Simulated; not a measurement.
Start from KCl in the rock salt structure (space group Fm-3m, No. 225; a = 6.243 Å). Axes: x, y, z lie along the cube axes.

Calculations: Kohn–Sham DFT with the PBEsol functional, run with PAW and 420 eV plane waves, no spin-orbit coupling.

For the base:

- Valence-band top at Γ: 0.00, 0.00, 0.00 eV
- Band gap: 5.10 eV

Modification: compressive biaxial strain of 0.50 % in the plane normal to [001], as in epitaxy on a mismatched substrate; the out-of-plane cell vector and the atoms relax.

Question: What does the calculation give for the valence-band top at Γ and band gap after the change?

Answer: The valence-band top at Γ (three highest levels, from the VBM) changes from 0.00, 0.00, 0.00 eV to 0.00, 0.00, -0.01 eV; the band gap goes up by 0.03 eV (5.10 eV → 5.13 eV).

Gaps are Kohn–Sham eigenvalue differences; semilocal functionals usually give less than the measured gap. No phonon test of stability was made.
